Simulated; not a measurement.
```
CELL_PARAMETERS angstrom
      9.29105     0.00028     0.07879
      0.00002     3.09711    -0.01357
      0.48759    -0.89367    27.18779
ATOMIC_POSITIONS crystal
  C  0.64356 0.43570 0.06874
  C  0.31952 0.43694 0.07156
  C  0.97571 0.43688 0.07271
  C  0.63445 0.48897 0.23275
  C  0.29685 0.48784 0.23230
  C  0.96700 0.49099 0.23185
  C  0.47358 0.96335 0.15237
  C  0.13994 0.96287 0.15136
  C  0.80361 0.96243 0.15149
  C  0.61903 0.54367 0.38686
  C  0.28994 0.49987 0.39278
  C  0.95283 0.58947 0.40109
  C  0.45774 0.00203 0.31041
  C  0.12312 0.01691 0.31507
  C  0.79868 0.02867 0.31298
  Si 0.64030 0.94930 0.11028
  Si 0.31151 0.95006 0.11159
  Si 0.97471 0.94976 0.11238
  Si 0.81652 0.42330 0.03102
  Si 0.48451 0.42192 0.02589
  Si 0.14939 0.42598 0.03758
  Si 0.63158 0.00205 0.27270
  Si 0.29194 0.00064 0.27261
  Si 0.96529 0.00485 0.27241
  Si 0.80204 0.47558 0.19190
  Si 0.46961 0.47659 0.19275
  Si 0.13601 0.47604 0.19152
  Si 0.61198 0.05672 0.42389
  Si 0.30162 0.00043 0.43328
  Si 0.92247 0.12079 0.44232
  Si 0.79578 0.54605 0.35307
  Si 0.45289 0.51143 0.34947
  Si 0.12130 0.53151 0.35680
  Sn 0.31717 0.29914 0.64069
  Sn 0.82847 0.28888 0.63826
  Sn 0.57790 0.73902 0.54767
  Sn 0.08368 0.77497 0.54136
  O  0.46298 0.07119 0.45663
  O  0.97156 0.24835 0.50151
  O  0.75044 0.06975 0.45949
  O  0.20127 0.85757 0.47860
  O  0.42586 0.78832 0.60899
  O  0.93963 0.77809 0.60193
  O  0.68885 0.25333 0.58216
  O  0.18814 0.28819 0.57358
  Sn 0.31079 0.35496 0.82526
  Sn 0.80459 0.35533 0.82716
  Sn 0.56947 0.82403 0.73176
  Sn 0.06189 0.82511 0.73381
  O  0.45955 0.31429 0.70031
  O  0.95998 0.31343 0.69956
  O  0.72013 0.80016 0.67298
  O  0.20386 0.80902 0.67229
  O  0.42525 0.84473 0.79394
  O  0.91601 0.84456 0.79431
  O  0.67163 0.33511 0.76638
  O  0.17040 0.33581 0.76577
  Sn 0.55078 0.88717 0.92117
  Sn 0.05255 0.88528 0.91963
  O  0.43182 0.37768 0.89283
  O  0.93008 0.37537 0.88899
  O  0.68867 0.86663 0.86122
  O  0.19926 0.86559 0.85770
  O  0.44390 0.91364 0.00082
  O  0.83497 0.91448 0.00397
  O  0.62281 0.40147 0.96439
  O  0.14484 0.40549 0.97872
```

The first 33 atoms are the substrate (SiC-3C), the rest the film (SnO2-rut).

These are PBE (plane waves to 420 eV, PAW) values and carry that method's errors. Scalar-relativistic, without spin–orbit coupling. Its k-point mesh 3×7×1, Fermi–Dirac width 0.05 eV.

Problem. Describe the structure and bonding at the interfaces, and say whether the stack is magnetic.

Solution. A periodic stack without vacuum, rutile SnO2 (1 0 0) on 3C silicon carbide (0 0 1) (film strained to the substrate, started from cuts of the bulks and a machine-learned relaxation; slabs C15Si18 and Sn10O24, which can lie off the formulas): substrate slab C15Si18, film Sn10O24, surface cells [[-3, 0], [-1, -1]] and [[2, 0], [0, 1]], film strained by -4.4 and -3.8 %, outermost planes Si/Si and O/O as cut, which need not be the usual terminations and can put a slab off its formula.
interface area: 28.8 Å²
period: 27.18 Å
heights between the nearest atoms of the two slabs at the two interfaces: 0.39 and 0.60 Å
O–Si contacts across the interfaces within 1.22 times the sum of covalent radii: 12, mean 1.71 Å
spin-polarised check at this geometry: falls back to no moment
